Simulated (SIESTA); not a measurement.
Several settings varied on Pb (Fm-3m, 1 atom in the cell)

```xyz
1
Lattice="0.0000 2.4676 2.4676 2.4676 0.0000 2.4676 2.4676 2.4676 0.0000" Properties=species:S:1:pos:R:3 pbc="T T T"
Pb     0.0000     0.0000     0.0000
```

Base method: GGA PBE, numerical atomic orbitals DZP, PseudoDojo PBE standard norm-conserving potentials (rewritten from UPF to PSML) in SIESTA 5.4.2.

Base settings: XC.functional = GGA; XC.authors = PBE; potentials = PseudoDojo PBE standard; PAO.BasisSize = DZP; PAO.EnergyShift = 0.005 Ry; MeshCutoff = 350 Ry; kgrid.MonkhorstPack = 4 4 4; OccupationFunction = MP; OccupationMPOrder = 0; ElectronicTemperature = 100 meV.

**The setting MeshCutoff (real-space grid)**

The second cell is the first with its lattice scaled by 0.98.

The k-mesh stays at the base's, so the ladder's end is converged at best in this setting alone.

Only quantities that move along the ladder and can be compared are tabulated.

| MeshCutoff | free energy less the last step's (meV/atom) | energy of the compressed cell less the first (meV/atom) | pressure (GPa) |
|---|---|---|---|
| 158 Ry (196 Ry used) | -12.31 | 52.18 | 3.03 |
| 298 Ry (306 Ry used) | -3.41 | 51.24 | 2.90 |
| 525 Ry (545 Ry used) | -0.47 | 50.98 | 2.87 |
| 700 Ry (784 Ry used) | 0.00 | 50.91 | 2.89 |

Coarsest MeshCutoff that holds the energy of the compressed cell less the first within 0.5 meV/atom of the last step, with all finer ones: 525 Ry (545 Ry used). The 298 Ry row lies within it too, but the base's 350 Ry doesn't: it gives 49.92 meV/atom (the DZP row of the basis table below).

Coarsest MeshCutoff that holds the free energy within 5 meV/atom of the last step, with all finer ones: 298 Ry (306 Ry used); the step before is off by 12 meV/atom.

Coarsest MeshCutoff that holds the pressure within 0.1 GPa of the last step, with all finer ones: 298 Ry (306 Ry used); the step before is off by 0.14 GPa.

The energy difference between the two cells stays within 1 meV/atom of the last step's from 298 Ry on, the total only from 525 Ry on: much of the error is common to both cells and cancels.

**The setting basis size**

Level: DFT, GGA PBE, numerical atomic orbitals TZDP, PseudoDojo PBE standard norm-conserving potentials (rewritten from UPF to PSML).

Moved along: PAO.BasisSize.

The second cell is the first with its lattice scaled by 0.98.

The mesh stays at the base's, so the ladder's end is converged at best in this setting alone.

The sets are ordered by size and need not be nested.

Only quantities that move along the ladder and can be compared are tabulated.

```csv
basis (functions),energy of the compressed cell less the first (meV/atom),pressure (GPa)
SZ (9),102.21,7.15
DZ (13),59.89,3.95
SZP (14),58.30,3.63
DZP (18),49.92,2.86
TZP (22),45.44,2.40
TZDP (27),38.29,1.83
```

Coarsest basis (functions) that holds the energy of the compressed cell less the first within 2 meV/atom: not settled: the last two steps still differ by 7.2 meV/atom, over half the tolerance, so the ladder does not show it.

Coarsest basis (functions) that holds the pressure within 0.5 GPa: not settled: the last two steps still differ by 0.57 GPa, over half the tolerance, so the ladder does not show it.

On the base run: the starting cell has typed, rounded lattice constants, without a prior relaxation at this level. Its lattice was rescaled by up to half a per cent. Values carry the incompleteness of an atom-centred basis. Without a gap this mesh is coarse (it stands for a supercell whose shortest vector is 14 Å).

Left out of this page: 1 run of the series outside the window shown, repeating another row's setting, or not comparable.
